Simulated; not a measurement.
Start of a relaxation of rock salt SrTe, (001) cell, strained to PbTe -1.0% (held in plane at the lattice of PbTe strained by -1 %):

```yaml
crystal:
  lattice:
    - [4.59884, 0.00000, 0.00000]
    - [0.00000, 4.59884, 0.00000]
    - [0.00000, 0.00000, 6.88704]
  atoms:
    - { symbol: Sr, position: [0.00000, 0.00000, 0.00000] }
    - { symbol: Te, position: [0.50000, 0.50000, 0.00000] }
    - { symbol: Sr, position: [0.50000, 0.50000, 0.50000] }
    - { symbol: Te, position: [0.00000, 0.00000, 0.50000] }
```

Method: PBE (plane waves to 420 eV, PAW). Scalar-relativistic, without spin–orbit coupling. Its k-point mesh 7×7×5, Fermi–Dirac width 0.01 eV.

Held fixed: cell quantities a, b, angles; free forces relaxed under 0.01 eV/Å.

Task: What does it relax into, and how much energy is released?

Result: The energy falls by 0.007 eV, and the end has space group I4/mmm, which the start had and the run cannot lower.

```yaml
crystal:
  lattice:
    - [4.59884, 0.00000, 0.00000]
    - [0.00000, 4.59884, 0.00000]
    - [0.00000, 0.00000, 6.78071]
  atoms:
    - { symbol: Sr, position: [0.00000, 0.00000, 0.00000] }
    - { symbol: Te, position: [0.50000, 0.50000, 0.00000] }
    - { symbol: Sr, position: [0.50000, 0.50000, 0.50000] }
    - { symbol: Te, position: [0.00000, 0.00000, 0.50000] }
```
